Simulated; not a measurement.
Adsorption energy and surface dipole of O on the 1x1 (10-10) surface of wurtzite AlN (cut with top plane Al + N), one in a 2x1 cell, started at the site 'top N', worked from the runs' numbers; total energies count from the potentials' own zero.

The numbers are results of RPBE, at the PBE geometry (plane waves to 420 eV, PAW), not measurements.

Slab: 33 atoms, 8.9 Å thick at the start under the adsorbate (thin: gaps and levels are the slab's own); k 3x4x1, smearing 0.01 eV, dipole-corrected; single point; on the structure that PBE left under its start's symmetry; spin-polarised, no spin-orbit, no U, no dispersion correction. The starting moment vanished. At the end it is bonded to Al + N. In PBE it is, or lies within 0.03 eV of, the lowest of the starts that converged; the order may differ at this level.

```tsv
quantity	value
slab with the adsorbate	-15417.846 eV
clean slab, same cell and mesh	-14850.150 eV
reference, ½ O2(g)	-566.945 eV
area of the cell	31.42 Å²
change of the step from the bottom to the top vacuum level	1.230 eV
```

Problem. What is the adsorption energy against this reference?

Solution. E(slab + adsorbate) − E(slab) − E(reference) = -0.75 eV, so in this state the adsorbate is more stable than in the reference, at a coverage of 3.18 a nm².

Problem. What dipole does adsorption add to the slab along the outward normal (Helmholtz relation, ε₀ = 0.005526 e/(V·Å))?

Solution. p = −ε₀·A·ΔV = -0.214 e·Å = -1.03 D; its negative end points to the vacuum, which raises the vacuum level.
